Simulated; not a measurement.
Response to strain in HgSe

Base system: HgSe in the zinc blende structure (space group F-43m, No. 216).

```yaml
crystal:
  lattice:
    - [0.00000, 3.12999, 3.12999]
    - [3.12999, 0.00000, 3.12999]
    - [3.12999, 3.12999, 0.00000]
  atoms:
    - { symbol: Se, position: [0.75000, 0.75000, 0.75000] }
    - { symbol: Hg, position: [0.00000, 0.00000, 0.00000] }
```

Cartesian axes are those of the cell as printed.

Strains are applied to the cell and any free atomic positions relax; under biaxial strain the out-of-plane vector relaxes too; under stress the whole cell relaxes.

Levels (PAW): PBE (420 eV, no spin-orbit coupling); r2SCAN (500 eV, spin-orbit coupling left out).

The base cell above is that of PBE; each level relaxes its own structures.

Notes on the quantities. energy relative to the base: free energy F.

```json
[
 {"case": "biaxial strain −3.14 %, plane normal [001], relaxed out of plane", "energy relative to the base, PBE": "+7.2 meV/atom", "energy relative to the base, r2SCAN": "+6.9 meV/atom"},
 {"case": "biaxial strain −2.80 %, plane normal [001], relaxed out of plane", "energy relative to the base, PBE": "+5.7 meV/atom", "energy relative to the base, r2SCAN": "+5.4 meV/atom"},
 {"case": "biaxial strain −2.08 %, plane normal [001], relaxed out of plane", "energy relative to the base, PBE": "+3.1 meV/atom", "energy relative to the base, r2SCAN": "+2.9 meV/atom"},
 {"case": "biaxial strain +0.48 %, plane normal [001], relaxed out of plane", "energy relative to the base, PBE": "+0.2 meV/atom", "energy relative to the base, r2SCAN": "+0.1 meV/atom"},
 {"case": "biaxial strain −0.24 %, plane normal [111], relaxed out of plane", "energy relative to the base, PBE": "+0.1 meV/atom", "energy relative to the base, r2SCAN": "+0.1 meV/atom"},
 {"case": "isotropic strain +2.47 %", "energy relative to the base, PBE": "+20 meV/atom", "energy relative to the base, r2SCAN": "+23 meV/atom"},
 {"case": "uniaxial strain ε_xx = −1.20 %", "energy relative to the base, PBE": "+0.7 meV/atom", "energy relative to the base, r2SCAN": "+0.8 meV/atom"},
 {"case": "uniaxial strain ε_yy = −0.91 %", "energy relative to the base, PBE": "+0.4 meV/atom", "energy relative to the base, r2SCAN": "+0.5 meV/atom"},
 {"case": "uniaxial strain ε_yy = −0.71 %", "energy relative to the base, PBE": "+0.3 meV/atom", "energy relative to the base, r2SCAN": "+0.3 meV/atom"},
 {"case": "uniaxial strain ε_zz = +3.72 %", "energy relative to the base, PBE": "+6.7 meV/atom", "energy relative to the base, r2SCAN": "+7.4 meV/atom"},
 {"case": "uniaxial stress, 3 GPa tension along x", "energy relative to the base, PBE": "+28 meV/atom", "energy relative to the base, r2SCAN": "+26 meV/atom"}
]
```

The two levels differ by at most about 2.8 meV/atom. They put the cases in nearly the same order, but the biaxial strain of −3.14 % costs more than the uniaxial strain of +3.72 % in PBE and less in r2SCAN.

The base cell was run on Γ-centred k-meshes of 13×13×13 (PBE) and 9×9×9 (r2SCAN); HgSe is a semimetal, for which the coarser mesh may leave small errors in the energies. Beyond what the load breaks, stability against distortions was not tested. The final runs are not spin-polarised.
